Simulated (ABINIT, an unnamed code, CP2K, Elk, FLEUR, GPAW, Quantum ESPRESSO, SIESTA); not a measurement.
Code comparison for SrTe (Fm-3m, 2 atoms in the cell)

Self-consistent single point.

```
CELL_PARAMETERS angstrom
      0.00000     3.39443     3.39443
      3.39443     0.00000     3.39443
      3.39443     3.39443     0.00000
ATOMIC_POSITIONS crystal
  Sr 0.00000 0.00000 0.00000
  Te 0.50000 0.50000 0.50000
```

Shared settings, as the unnamed code writes them: kpoints.mp_grid.grid = 9 9 9; scf.occupations.method = fixed. Potentials and cutoffs stand in the table.

```tsv
code	model	pressure (GPa)	gap on the mesh (eV)	cutoff
Quantum ESPRESSO	LDA (PZ), PSlibrary ultrasoft (LDA) pseudopotentials	-3.58	1.749	45 Ry
unnamed code	LDA (PW92), default PAW files made with PBE	-3.63	1.771	default
GPAW	LDA (Perdew-Wang 92), GPAW PAW datasets LDA (gpaw-data 1.0.1)	-3.54	1.789	600 eV
ABINIT	LDA (PW92), PAW (JTH v2.0 LDA PAW)	-3.65	1.751	20 Ha
FLEUR	LDA (Perdew-Zunger), all-electron FLAPW (FLEUR), scalar-relativistic valence	–	1.769	Kmax 3.8 1/bohr
SIESTA	LDA PW92, numerical atomic orbitals TZP, PseudoDojo LDA standard norm-conserving potentials (rewritten from UPF to PSML)	-1.09	2.184	grid 350 Ry
CP2K	LDA (Pade form), GPW, DZVP-MOLOPT-SR-GTH basis, GTH-PADE potentials (GTH_POTENTIALS)	-3.45	2.159	grid 500 Ry
Elk	LDA (PW92), all-electron FP-LAPW, Elk's shipped species files, APW+lo basis with extra local orbitals	–	1.778	rgkmax 8
```

A dash marks a value that a program does not give, or that is left out as unsure.

Gaps are read on the mesh.

On the unnamed code's run: spin-orbit coupling is off.

The spread over the programs that give each value: pressure within 2.56 GPa; gap on the mesh within 0.435 eV.

SIESTA and CP2K use small atom-centred bases, whose incompleteness enters pressures, forces and empty levels differently from a plane-wave cutoff. FLEUR and Elk treat all electrons, but the usual bases taken here (sphere radii, linearisation, local orbitals, empty states) were not tested for convergence, so the values are no reference for the others. The unnamed code's pressure is given at a fixed set of plane waves, as the other plane-wave codes print theirs. The same LDA comes in different parametrisations, which differ slightly. In the pressure, SIESTA (by 2.52) lies more than 1 GPa from the median of the plane-wave programs. In the gap, SIESTA (by 0.423) and CP2K (by 0.398) lie more than 0.12 eV from the median of the plane-wave programs.

The starting cell comes from a database of computed structures (which also holds hypothetical and non-ambient phases and stackings), without a prior relaxation at this level. Its lattice was rescaled by a random factor within 2.5 % of one.

Keys are those of the unnamed code.
